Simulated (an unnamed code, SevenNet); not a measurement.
For SiTe₂ (P-3m1, No. 164, 3 atoms in the cell; start mp-2755), the machine-learned potential SevenNet-0 (trained on PBE and PBE+U data) gives:

```
Item                   Value
-------------------  -------
lattice parameter a  3.816 Å
c axis length        7.862 Å
```

Task: What does r²SCAN+rVV10 (plane waves, PAW; the unnamed code) give for the same quantities?

Result: 
- lattice constant a: 3.788 Å (decreases by 0.7 %)
- lattice parameter c: 6.747 Å (falls by 14 %)

Changes are worked out from the printed values.

Unless a cell is named, each level is at its own relaxed cell (SevenNet-0 33.06, r²SCAN+rVV10 27.94 Å³/atom).

Caveats: both levels keep the same layered structure, and the longer c axis is a wider van der Waals gap between the layers, as expected from PBE training data, which lack dispersion (SevenNet-0); the relaxation could not lower the start's symmetry, so the cell can be a saddle point above a distorted one (SevenNet-0, r²SCAN+rVV10). The unnamed code's density-functional and Hartree–Fock values are scalar-relativistic unless marked +SOC, with PAW data made under PBE.

A start named mp-… is a Materials Project structure, which need not be a measured phase.
